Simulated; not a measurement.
NaNbO3: pressure series

The reference is NaNbO₃ in the cubic perovskite structure (space group Pm-3m, No. 221; a = 3.9483 Å; a model cell).

Cell and atoms are relaxed at each pressure.

Method: r2SCAN (PAW, no spin-orbit coupling).

Candidates:
(a) pressure 1.8 GPa
(b) pressure 18 GPa
(c) pressure 4.2 GPa

Base values:

Band gap: 2.09 eV

Order them by band gap, lowest first.

(a) pressure 1.8 GPa (2.11 eV), (c) pressure 4.2 GPa (2.14 eV), (b) pressure 18 GPa (2.28 eV)

Load acts through the strain it causes; cell and atoms are relaxed under it. Stability against distortions was not tested. No other phases were tried under pressure. Many cubic perovskites are stable only at high temperature; tilts and polar distortions were not tested.
